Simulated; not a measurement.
**ZnO: Zn → Sn**

Start from ZnO in the wurtzite structure (space group P6_3mc, No. 186; a = 3.230 Å, c = 5.215 Å).

One thing is altered: every Zn is replaced by Sn, then cell and atoms are relaxed.

Calculations: PBEsol, PAW, 420 eV (no spin-orbit coupling). k-mesh 9×9×6 (Γ-centred); smearing 0.05 eV (Fermi–Dirac), for the changed cell.

```
quantity                         base                         changed        shift
-------------------  ----------------  ------------------------------  -----------
volume per atom              11.78 Å³                        19.51 Å³     +7.73 Å³
density                    5.74 g/cm³                      5.73 g/cm³  -0.01 g/cm³
lattice parameter a        6.103 bohr                      7.723 bohr  +1.620 bohr
c/a ratio                       1.615                           1.320      -0.2945
space group          P6_3mc (No. 186)                P6_3mc (No. 186)            –
band gap                      0.70 eV                         1.04 eV     +0.34 eV
gap character             direct at Γ  indirect, H → L–M (29 % along)            –
```

Final structure:

```yaml
crystal:
  lattice:
    - [4.08699, 0.00000, 0.00000]
    - [-2.04349, 3.53944, 0.00000]
    - [0.00000, 0.00000, 5.39540]
  atoms:
    - { symbol: Sn, position: [0.33333, 0.66667, 0.98382] }
    - { symbol: Sn, position: [0.66667, 0.33333, 0.48382] }
    - { symbol: O, position: [0.33333, 0.66667, 0.39098] }
    - { symbol: O, position: [0.66667, 0.33333, 0.89098] }
```

Stability against distortions was not tested. As relaxed here, SnO is a hypothetical phase, not in the database extracts checked. SnO changed shape or symmetry markedly on relaxing and may have left the parent's structure type.
